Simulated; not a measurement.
Spinel CdAl2O4, treated with r²SCAN (PAW).

Numerical settings: plane-wave cutoff 560 eV, 8×8×8 k mesh, Fermi–Dirac smearing 0.01 eV, scalar-relativistic PAW data made under PBE.

On both sides of the equilibrium volume: at 10.282 Å³/atom the pressure is 4.12 GPa and the direct gap at Γ 3.526 eV; at 10.702 Å³/atom they are -3.72 GPa and 3.310 eV. The fitted bulk modulus is 196 GPa.

### Question
Work out the volume deformation potential of this gap and its pressure coefficient, in two ways.

### Answer
a_V = dE_g/d ln V = (3.310 − 3.526)/ln(10.702/10.282) = -5.40 eV. Since dP = −B d ln V, dE_g/dP = −a_V/B = 28 meV/GPa. Straight from the pressures: (3.526 − 3.310)/(4.12 − (-3.72)) = 28 meV/GPa. At this level and over this range the gap at Γ widens under pressure.

Spin–orbit coupling is not included.

The program is a quantum-chemistry and plane-wave code.
